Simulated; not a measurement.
The parent structure is YN in the rock salt structure (space group Fm-3m, No. 225; a = 4.906 Å). Axes: x, y, z lie along the cube axes.

The values are results of PBE, PAW, 420 eV (no SOC), not measurements.

Strains are applied to the cell and any free atomic positions relax; under biaxial strain the out-of-plane vector relaxes too.

One change was made to it. Results:

| quantity | base | after |
|---|---|---|
| band gap | 0.21 eV | 0.17 eV |
| valence-band top at Γ (three highest levels, from the VBM) | 0.00, 0.00, 0.00 eV | 0.00, -0.06, -0.06 eV |
| pressure (mean of the normal stresses, compression positive) | 0.00 GPa | -2.20 GPa |
| energy relative to the base (free energy F) | 0 meV/atom | +3.1 meV/atom |

Name the change that was made.
A) biaxial strain −1.00 %, plane normal [001], relaxed out of plane
B) biaxial strain +1.00 %, plane normal [001], relaxed out of plane
C) biaxial strain −2.50 %, plane normal [001], relaxed out of plane
D) biaxial strain +2.00 %, plane normal [001], relaxed out of plane

B, biaxial strain +1.00 %, plane normal [001], relaxed out of plane. For comparison, the valence-band top at Γ in the other runs: biaxial strain +2.00 %, plane normal [001], relaxed out of plane gives 0.00, -0.12, -0.12 eV; biaxial strain −1.00 %, plane normal [001], relaxed out of plane gives 0.00, 0.00, -0.07 eV; biaxial strain −2.50 %, plane normal [001], relaxed out of plane gives 0.00, 0.00, -0.18 eV.

Whether these cells are dynamically stable was not tested. A zero or small gap of YN can be the functional's error rather than a property of the material.
